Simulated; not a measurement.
A structure of Ag-slab on TiN(111), Ti-ended-slab (a run towards one local minimum of the spacing) (facing atoms over hollows or bridges; layers strained to one cell) off equilibrium:

```xyz
11
Lattice="2.9584 0.0000 0.0000 -1.4792 2.5620 0.0000 0.0000 0.0000 34.6090" Properties=species:S:1:pos:R:3 pbc="T T T"
Ti     0.0000     1.7080     9.0000
N      1.4792     0.8540    10.2182
Ti     0.0000     0.0000    11.4364
N      0.0000     1.7080    12.6546
Ti     1.4792     0.8540    13.8728
N      0.0000     0.0000    15.0910
Ti     0.0000     1.7080    16.3092
Ag     0.0000     0.0000    18.5592
Ag     1.4792     0.8540    20.9090
Ag     0.0000     1.7080    23.2588
Ag     0.0000     0.0000    25.6087
```

These are PBE+D3(BJ) (plane waves to 420 eV, PAW) values and carry that method's errors. Spin–orbit coupling is left out; the runs are not spin-polarised. Its k-point mesh 18×18×1, Fermi–Dirac width 0.05 eV. A dipole correction is on.

Problem. What forces act on the atoms (eV/Å, in the order given)?

Solution. 
```csv
atom,Fx,Fy,Fz
Ti1,0.000,0.000,1.219
N2,0.000,0.000,-0.691
Ti3,0.000,0.000,-1.067
N4,0.000,0.000,0.012
Ti5,0.000,0.000,1.150
N6,0.000,0.000,0.550
Ti7,0.000,0.000,-1.282
Ag8,0.000,0.000,0.197
Ag9,0.000,0.000,0.088
Ag10,0.000,0.000,-0.053
Ag11,0.000,0.000,-0.123
```
